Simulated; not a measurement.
Amorphous Al28O43Mg

It comes from a melt-quench run on a machine-learned potential (CHGNet), relaxed afterwards by DFT. O atoms were pushed apart under 1.9 Å during the dynamics, to hinder bonds among them. The hot cell started wider than the set density and was brought back towards it in steps. It is the lowest in DFT energy of 2 quenches. It is a model cell: composition and starting density were chosen by hand, and all elements were melted together. No dispersion term was used. Cycles of charging and discharging annealed it further.

Methods: PBE, scalar-relativistic without spin-orbit coupling; r2SCAN, scalar-relativistic without spin-orbit coupling; HSE06, scalar-relativistic without spin-orbit coupling. Geometry, pressure, stress and energy are those of the PBE run. Its sampling: a 2×2×2 Γ-centred mesh; Fermi-Dirac width 0.02 eV; no spin polarisation. Other functionals are single points at the zone centre (r2SCAN at 500 eV; exact exchange cut at the cell's faces), free to take moments where seeds were set. At PBE the levels at the filled edge of the gap are localised (band-tail or defect states), and the nearest spread-out levels lie 3.9 eV apart at the zone centre.

The number of atoms in the cell is 72. The density (held, not predicted) comes out as 3.10 g/cm³ and the volume per atom comes out as 10.93 Å³. The pressure on a 2×2×2 Γ-centred mesh comes out as 0.27 GPa and the largest force and stress component on that mesh (the relaxation ran on the zone centre alone) is 0.03 eV/Å and 2.8 GPa. The energy relative to corundum + spinel MgAl2O4 (lowest mix at this level among the phases computed, not always the ambient ones) is 0.186 eV/atom, the level gap on a 2×2×2 Γ-centred mesh (PBE) comes out as 3.23 eV and the level gap at the zone centre (PBE) is 3.21 eV. The level gap at the zone centre (r2SCAN) is 3.86 eV and the level gap at the zone centre (HSE06) is 4.89 eV.

Bonds are counted up to Al-Al 2.66 Å, Al-O 2.38 Å, Al-Mg 2.93 Å, O-O 1.58 Å, O-Mg 2.48 Å, Mg-Mg 3.19 Å. Two cations that share two anions don't count as bonded, nor two that share one unless they lie closer than Al-Al 2.59 Å, Al-Mg 2.85 Å, Mg-Mg 3.10 Å.

```
Item                                                               Value
---------------------------------  -------------------------------------
Mean coordination of Al by anions  4.57 (14 with 4, 12 with 5, 2 with 6)
Mean coordination of O              3.07 (2 with 2, 36 with 3, 5 with 4)
Mean coordination of Mg by anions                        4.00 (1 with 4)
Mean Al-O bond                     1.854 Å (spread 0.103 Å, 128 counted)
Mean O-Mg bond                       2.080 Å (spread 0.085 Å, 4 counted)
```

Its density started from a set value of 3.10 g/cm³. Cooling (nominally 280 K/ps over its main leg) ran many orders faster than in experiment, which tends to leave more defects and strain. A cell of this size samples the disorder only roughly. The volume was held where the preparation left it, at a PBE pressure of 0.3 GPa. Stress components on the final sampling reach 2.8 GPa. Cycles of charging lowered its energy after that relaxation.
